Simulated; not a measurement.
The parent structure is Mg$_{2}$Ge in the anti-fluorite structure (space group Fm-3m, No. 225; a = 6.364 Å).

One thing is altered: full substitution Mg → Ca, then cell and atoms are relaxed.

Levels (PAW): PBEsol (420 eV, spin-orbit coupling left out); HSE06 (420 eV, no spin-orbit coupling).

The geometry is relaxed with PBEsol.

| Property | Value |
|---|---|
| PBEsol lowest conduction level above the VBM at special points | X 0.51 eV; U 0.96 eV; K 0.96 eV; Γ 1.33 eV |

Question: Predict the lowest conduction level above the VBM at special points from HSE06.

Answer: The lowest conduction level above the VBM at special points becomes X 1.01 eV; U 1.57 eV; K 1.57 eV; Γ 1.97 eV (PBEsol: X 0.51 eV; U 0.96 eV; K 0.96 eV; Γ 1.33 eV).

Single points use the geometry relaxed with PBEsol. HSE06 was sampled on its mesh, a few special points and the semilocal edge points, so its gap is an upper bound. The levels and masses belong to the bands next to the band gap. Stability against distortions was not tested. For Ca2Ge in this form, whether it has been made was not checked.
